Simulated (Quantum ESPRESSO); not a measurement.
Worked example: self-consistent single point of BeSe (F-43m, 2 atoms in the cell) in Quantum ESPRESSO.

Level of theory: LDA (PZ), PSlibrary ultrasoft (LDA) pseudopotentials (plane waves; Quantum ESPRESSO).

```xyz
2
Lattice="0.0000 2.5488 2.5488 2.5488 0.0000 2.5488 2.5488 2.5488 0.0000" Properties=species:S:1:pos:R:3 pbc="T T T"
Be     0.0000     0.0000     0.0000
Se     1.2744     1.2744     1.2744
```

Reference input (self-consistent single point, DFT, PBE, plane waves, PSlibrary ultrasoft (PBE) pseudopotentials): ecutwfc = 40 Ry; ecutrho = 240 Ry; occupations = smearing; smearing = gauss; degauss = 0.000734986 Ry; potentials = {Be: Be.pbe-n-rrkjus_psl.1.0.0.UPF, Se: Se.pbe-n-rrkjus_psl.1.0.0.UPF}; K_POINTS = automatic 11 11 11 0 0 0; conv_thr = 1e-10 Ry. This run's input differs from it in these lines:

```diff
@@ -23,4 +23,4 @@
 ATOMIC_SPECIES
-Be     9.0122  Be.pbe-n-rrkjus_psl.1.0.0.UPF
-Se    78.9710  Se.pbe-n-rrkjus_psl.1.0.0.UPF
+Be     9.0122  Be.pz-n-rrkjus_psl.1.0.0.UPF
+Se    78.9710  Se.pz-n-rrkjus_psl.1.0.0.UPF
 ATOMIC_POSITIONS {crystal}
```

Log, with long lists cut:

```
     Self-consistent Calculation

     iteration #  1     ecut=    40.00 Ry     beta= 0.70

---- Real-time Memory Report at c_bands before calling an iterative solver
            55 MiB given to the printing process from OS
            22 MiB allocation reported by mallinfo(arena+hblkhd)
------------------

     Threshold (ethr) on eigenvalues was too large:
     Diagonalizing with lowered threshold

---- Real-time Memory Report at c_bands before calling an iterative solver
            62 MiB given to the printing process from OS
            30 MiB allocation reported by mallinfo(arena+hblkhd)
------------------

   [... lines left out ...]

---- Real-time Memory Report at c_bands before calling an iterative solver
            64 MiB given to the printing process from OS
            31 MiB allocation reported by mallinfo(arena+hblkhd)
------------------

     total energy              =     -23.76441672 Ry
     estimated scf accuracy    <          9.4E-09 Ry

     iteration #  7     ecut=    40.00 Ry     beta= 0.70

---- Real-time Memory Report at c_bands before calling an iterative solver
            64 MiB given to the printing process from OS
            31 MiB allocation reported by mallinfo(arena+hblkhd)
------------------
     End of self-consistent calculation

     the Fermi energy is     7.3901 ev

!    total energy              =     -23.76441673 Ry
     estimated scf accuracy    <          2.3E-11 Ry
     smearing contrib. (-TS)   =      -0.00000000 Ry
     internal energy E=F+TS    =     -23.76441673 Ry

     convergence has been achieved in   7 iterations

     Forces acting on atoms (cartesian axes, Ry/au):

     atom    1 type  1   force =     0.00000000    0.00000000    0.00000000
     atom    2 type  2   force =     0.00000000    0.00000000    0.00000000

     Total force =     0.000000     Total SCF correction =     0.000000

          total   stress  (Ry/bohr**3)                   (kbar)     P=       -4.60
  -0.00003130   0.00000000   0.00000000           -4.60        0.00        0.00
   0.00000000  -0.00003130   0.00000000            0.00       -4.60        0.00
   0.00000000   0.00000000  -0.00003130            0.00        0.00       -4.60

   JOB DONE.
```

The run converged in 7 iterations. Against the reference run the pressure goes from 3.95 to -0.46 GPa and the gap on the mesh goes from 2.612 to 2.465 eV.

The starting cell comes from a database of computed structures (which also holds hypothetical and non-ambient phases and stackings), without a prior relaxation at this level. Its lattice was rescaled by a random factor within 2.5 % of one.
